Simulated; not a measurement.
zinc-blende ZnS: the defect S interstitial

Level of theory: PBE, PAW (plane waves to 420 eV). Cell: 64 sites, 2×2×2 repeats of a cell of 8 atoms; final energies on a 2×2×2 shifted mesh. Site at the start: void with 4Zn nearest. Finite-size correction: monopole term and site-potential alignment. Dielectric constants: PBE linear response of the host. Host gap at this level: 2.01 eV. These values are not converged in cell size to better than tenths of an eV. Levels are measured in PBE's own, too narrow, gap. Spin–orbit coupling is left out. Each state is the lowest found from its start.

Formation energies E_f are given with the Fermi level at the valence-band maximum. Chemical conditions: S-rich (Δμ(S) = 0.00 eV; only phases computed here count, gases as isolated molecules at 0 K); Zn-rich (Δμ(S) = -1.65 eV; only phases computed here count, gases as isolated molecules at 0 K). Reference phases: S: S8 molecule in a box.

The name describes the start; the neighbours show where the atoms ended.

Charges with a result: +1, 0, −1, −2. Others weren't obtained, and one of them could lie lower, also by skipping a charge.

```
charge         moment (μB)  largest move off a lattice site (Å)  neighbours of the last S atom of the defect at the end (Å)  image correction with alignment (eV)  E_f, S-rich (eV)  E_f, Zn-rich (eV)
------  ------------------  -----------------------------------  ----------------------------------------------------------  ------------------------------------  ----------------  -----------------
+1                     1.0                                 0.90           S 2.00, Zn 2.40, Zn 2.40, S 3.07, S 3.07, Zn 3.19                                  0.32              2.17               3.82
0       not spin-polarised                                 1.07           S 2.06, Zn 2.28, Zn 2.34, Zn 3.04, S 3.07, S 3.24                                  0.00              2.38               4.03
−1                     1.0                                 0.32          Zn 2.34, Zn 2.34, Zn 2.34, Zn 2.34, S 2.85, S 2.86                                  0.05              5.59               7.24
−2      not spin-polarised                                 0.32                          Zn 2.28, Zn 2.28, Zn 2.28, Zn 2.28                                  0.48              7.25               8.90
```

Not the lowest form: the same atoms on another site or from another start ended lower, by 0.19 eV at charge −1. The levels below use only the forms in this table, which differ between charges: S bound to a lattice S at +1 and 0, S among four Zn at −1 and −2.

Transition levels above the valence-band maximum: ε(+1/0) = 0.21 eV; ε(0/−1) = 3.21 eV; ε(−1/−2) = 1.66 eV. Only the first is a stable level in the gap: ε(0/−1) lies above the conduction-band minimum, and since ε(−1/−2) lies below ε(0/−1), charge −1 is never the lowest. Of the forms in this table, the neutral one is lowest from ε(+1/0) up to the conduction band.

Flagged in the runs: a strain field that reaches the edge of the cell.
